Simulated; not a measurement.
Consider this model of amorphous Sn₁₀In₁₀Bi₁₀Zn₁₀Ga₁₀.

```yaml
crystal:
  lattice:
    - [10.87808, 0.71819, 0.39944]
    - [0.71819, 11.02172, 0.65823]
    - [0.39944, 0.65823, 10.70576]
  atoms:
    - { symbol: Sn, position: [0.10342, 0.86694, 0.30555] }
    - { symbol: Sn, position: [0.78582, 0.19951, 0.52465] }
    - { symbol: Sn, position: [0.49649, 0.02287, 0.05506] }
    - { symbol: Sn, position: [0.84532, 0.12515, 0.06159] }
    - { symbol: Sn, position: [0.30297, 0.84091, 0.94521] }
    - { symbol: Sn, position: [0.73410, 0.32124, 0.23378] }
    - { symbol: Sn, position: [0.88438, 0.46551, 0.39538] }
    - { symbol: Sn, position: [0.14883, 0.07502, 0.10019] }
    - { symbol: Sn, position: [0.60223, 0.09169, 0.32491] }
    - { symbol: Sn, position: [0.19374, 0.78684, 0.60037] }
    - { symbol: In, position: [0.68387, 0.38738, 0.94169] }
    - { symbol: In, position: [0.98656, 0.84299, 0.03828] }
    - { symbol: In, position: [0.06589, 0.07943, 0.52981] }
    - { symbol: In, position: [0.68715, 0.67247, 0.27627] }
    - { symbol: In, position: [0.34676, 0.99622, 0.45885] }
    - { symbol: In, position: [0.92257, 0.18734, 0.77734] }
    - { symbol: In, position: [0.13528, 0.37738, 0.24315] }
    - { symbol: In, position: [0.15603, 0.61012, 0.90805] }
    - { symbol: In, position: [0.86568, 0.56376, 0.06272] }
    - { symbol: In, position: [0.50072, 0.17369, 0.59557] }
    - { symbol: Bi, position: [0.37139, 0.52116, 0.71468] }
    - { symbol: Bi, position: [0.41072, 0.29912, 0.93069] }
    - { symbol: Bi, position: [0.40477, 0.79833, 0.23991] }
    - { symbol: Bi, position: [0.80895, 0.87763, 0.46582] }
    - { symbol: Bi, position: [0.23833, 0.11631, 0.79961] }
    - { symbol: Bi, position: [0.05794, 0.34512, 0.96652] }
    - { symbol: Bi, position: [0.57974, 0.46310, 0.49332] }
    - { symbol: Bi, position: [0.23381, 0.31139, 0.54517] }
    - { symbol: Bi, position: [0.01110, 0.48245, 0.68371] }
    - { symbol: Bi, position: [0.44849, 0.42135, 0.17753] }
    - { symbol: Zn, position: [0.25819, 0.63073, 0.13859] }
    - { symbol: Zn, position: [0.50450, 0.96519, 0.80281] }
    - { symbol: Zn, position: [0.68239, 0.66718, 0.58090] }
    - { symbol: Zn, position: [0.55664, 0.88812, 0.58607] }
    - { symbol: Zn, position: [0.76668, 0.40711, 0.67592] }
    - { symbol: Zn, position: [0.44205, 0.72111, 0.50397] }
    - { symbol: Zn, position: [0.92552, 0.75520, 0.71650] }
    - { symbol: Zn, position: [0.03031, 0.63838, 0.22650] }
    - { symbol: Zn, position: [0.95388, 0.12746, 0.29918] }
    - { symbol: Zn, position: [0.64506, 0.16756, 0.82577] }
    - { symbol: Ga, position: [0.33811, 0.17459, 0.23555] }
    - { symbol: Ga, position: [0.73273, 0.91343, 0.16596] }
    - { symbol: Ga, position: [0.05456, 0.93186, 0.78378] }
    - { symbol: Ga, position: [0.27703, 0.56890, 0.39782] }
    - { symbol: Ga, position: [0.50363, 0.71832, 0.78494] }
    - { symbol: Ga, position: [0.76579, 0.96710, 0.72667] }
    - { symbol: Ga, position: [0.75238, 0.61248, 0.81031] }
    - { symbol: Ga, position: [0.55458, 0.64006, 0.03563] }
    - { symbol: Ga, position: [0.72132, 0.81380, 0.94921] }
    - { symbol: Ga, position: [0.02515, 0.66649, 0.47172] }
```

The numbers are results of PBE, scalar-relativistic without spin-orbit coupling (plane waves to 420 eV, PAW), not measurements. Pressure, forces and levels of the neutral cell: sampling: a 2×2×2 Γ-centred mesh; Fermi-Dirac width 0.1 eV; no spin polarisation.

A CHGNet melt-quench gave the starting glass, which DFT then relaxed. The hot cell started wider than the set density and was brought back towards it in steps. It is the lowest in DFT energy of 3 quenches. It is a model cell: composition and starting density were chosen by hand, and all elements were melted together. No dispersion term was used. Its density started from a set value of 7.58 and ended at 7.54 g/cm³. Cooling (nominally 30 K/ps over its main leg) ran many orders faster than in experiment, which tends to leave more defects and strain. One small periodic cell is one sample of the glass; other quenches scatter about these values. Volume and shape were free in the relaxation, which ran on a single k-point, so some pressure and forces remain on the denser mesh.

### Question
Give the pressure and the spacing of the highest filled and lowest empty levels.

### Answer

| Property | Result |
|---|---|
| Pressure on a 2×2×2 Γ-centred mesh | 0.75 GPa |
| Largest force and stress component on that mesh (the relaxation ran on one k-point at (1/4, 1/4, 1/4)) | 0.29 eV/Å and 1.0 GPa |
| Gap on a 2×2×2 Γ-centred mesh (PBE) | none: the bands overlap by 0.04 eV (a metal) |

Bonds are counted up to Sn-Sn 3.26 Å, Sn-In 3.48 Å, Sn-Bi 3.54 Å, Sn-Zn 3.22 Å, Sn-Ga 3.22 Å, In-In 3.52 Å, In-Bi 3.58 Å, In-Zn 3.22 Å, In-Ga 3.26 Å, Bi-Bi 3.46 Å, Bi-Zn 3.32 Å, Bi-Ga 3.34 Å, Zn-Zn 3.02 Å, Zn-Ga 3.02 Å, Ga-Ga 3.02 Å.
